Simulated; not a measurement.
Start from Ta in the bcc (W type) structure (space group Im-3m, No. 229; relaxed with 0.1 eV smearing).

```
CELL_PARAMETERS angstrom
     -1.66023     1.66023     1.66023
      1.66023    -1.66023     1.66023
      1.66023     1.66023    -1.66023
ATOMIC_POSITIONS crystal
  Ta 0.00000 0.00000 0.00000
```

Cartesian axes are those of the cell as printed.

Level of theory: plane-wave PAW DFT at the PBE level (unnamed code 420 eV), spin-orbit coupling left out.

Strains are applied to the cell and any free atomic positions relax.

One change was made to it. Results:

The energy goes up by 4.8 meV/atom; the pressure (mean of the normal stresses, compression positive) hardly moves (0.0 GPa against 0.1 GPa); the shortest interatomic distance shrinks by 0.033 Å, from 2.876 Å to 2.843 Å.

Task: Which change produced these results?
A. tensor shear ε_xy = +0.57 %
B. tensor shear ε_xy = +1.71 %
C. tensor shear ε_xy = +1.43 %
D. tensor shear ε_xy = +1.14 %
E. tensor shear ε_xy = +0.86 %

Result: B, tensor shear ε_xy = +1.71 %. For comparison, the energy relative to the base in the other runs: tensor shear ε_xy = +0.57 % gives +0.5 meV/atom; tensor shear ε_xy = +0.86 % gives +1.2 meV/atom; tensor shear ε_xy = +1.14 % gives +2.1 meV/atom; tensor shear ε_xy = +1.43 % gives +3.4 meV/atom.

Stability against distortions was not tested. The final runs are not spin-polarised.
